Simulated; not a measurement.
**Short convergence ladders for La (P3m1, 4 atoms in the cell)**

```
CELL_PARAMETERS angstrom
      1.87557    -3.24859     0.00000
      1.87557     3.24859     0.00000
      0.00000     0.00000    12.09920
ATOMIC_POSITIONS crystal
  La 0.00000 0.00000 0.50413
  La 0.00000 0.00000 0.00000
  La 0.33333 0.66667 0.25000
  La 0.66667 0.33333 0.75000
```

Base method: PBEsol, default PAW files made with PBE (plane waves).

Base settings: basis.ecutwfc = 30.9 Ry; kpoints.mp_grid.grid = 10 10 3; hamiltonian.xc = pbesol; hamiltonian.pseudopotentials = {kind: paw} (the program's default PAW files); scf.occupations.method = fermi_dirac; scf.occupations.width = 0.0073 Ry.

The count of work is k-points × plane waves × bands × iterations; it is no time. Core times come from one kind of shared machine, to one figure; runs under 30 s give none.

**The k-point mesh at a smearing width of 0.02 eV**

In this ladder: scf.occupations.width = 0.0015 Ry.

Only quantities that move along the ladder and can be compared are tabulated.

```tsv
kpoints.mp_grid.grid	free energy less the last step's (meV/atom)	pressure (GPa)	largest difference of a force vector from the last step's (eV/Å)	count of work / last
4 4 1	95.53	-1.44	0.041	0.016
4 4 2	61.21	-1.70	0.031	0.029
5 5 2	32.73	-1.73	0.061	0.029
6 6 2	-7.19	-1.76	0.023	0.041
8 8 2	-4.36	-2.05	0.013	0.059
9 9 3	0.39	-1.95	0.003	0.080
11 11 3	-1.65	-1.92	0.006	0.11
13 13 4	0.39	-1.97	0.006	0.23
24 24 7	0.00	-1.99	0.000	1.0
```

Coarsest kpoints.mp_grid.grid that holds the free energy within 1 meV/atom of the last step, with all finer ones: 13 13 4, at 0.23 of the last step's count of work; the step before is off by 1.7 meV/atom.

Coarsest kpoints.mp_grid.grid that holds the pressure within 0.2 GPa of the last step, with all finer ones: 8 8 2, at 0.059 of the last step's count of work; the step before is off by 0.23 GPa.

Coarsest kpoints.mp_grid.grid that holds the forces within 0.02 eV/Å of the last step, with all finer ones: 8 8 2, at 0.059 of the last step's count of work; the step before is off by 0.023 eV/Å.

Two neighbours can agree and both be off: 4 4 2 and 5 5 2 differ by 0.03 GPa in the pressure, yet lie about 0.26 GPa from the last step.

**The width of Fermi-Dirac smearing**

In this ladder: kpoints.mp_grid.grid = 16 16 5.

Narrow widths need finer meshes than wide ones, so the last steps can hold mesh noise.

Only quantities that move along the ladder and can be compared are tabulated; pressure and forces are left out, as mesh noise rules them at narrow widths.

```tsv
scf.occupations.width	free energy less the last step's (meV/atom)	energy extrapolated to zero width less the last step's (meV/atom)	core time / last (rough)
0.0735 Ry	-2863.62	-231.75	1
0.0367 Ry	-705.24	32.48	0.8
0.022 Ry	-222.52	10.24	1
0.0147 Ry	-82.28	0.75	0.9
0.0073 Ry	0.00	0.00	1
```

Widest scf.occupations.width that holds the free energy within 5 meV/atom: not settled: the last two steps still differ by 82 meV/atom, over half the tolerance, so the ladder does not show it.

Widest scf.occupations.width that holds the energy extrapolated to zero width within 2 meV/atom of the last step, with all finer ones: 0.0147 Ry; the step before is off by 10 meV/atom.

The extrapolation to zero width removes most of the smearing's effect on the energy.

**The width of cold smearing**

In this ladder: kpoints.mp_grid.grid = 16 16 5; scf.occupations.method = cold.

Narrow widths need finer meshes than wide ones, so the last steps can hold mesh noise.

Only quantities that move along the ladder and can be compared are tabulated; pressure and forces are left out, as mesh noise rules them at narrow widths.

| scf.occupations.width | free energy less the last step's (meV/atom) |
|---|---|
| 0.0735 Ry | -18.93 |
| 0.0367 Ry | -4.46 |
| 0.022 Ry | -2.82 |
| 0.0147 Ry | -1.50 |
| 0.0073 Ry | -0.60 |
| 0.0037 Ry | 0.00 |

Widest scf.occupations.width that holds the free energy within 5 meV/atom of the last step, with all finer ones: 0.0367 Ry; the step before is off by 19 meV/atom.

On the base run: the starting cell has typed, rounded lattice constants, without a prior relaxation at this level. Its lattice was rescaled by up to half a per cent. One atom was moved a little off its site on purpose. The program's pressure includes its estimate of the finite-basis (Pulay) stress.

Left out of this page: 4 runs of the series outside the window shown, repeating another row's setting, or not comparable.

Keys are those of the program.
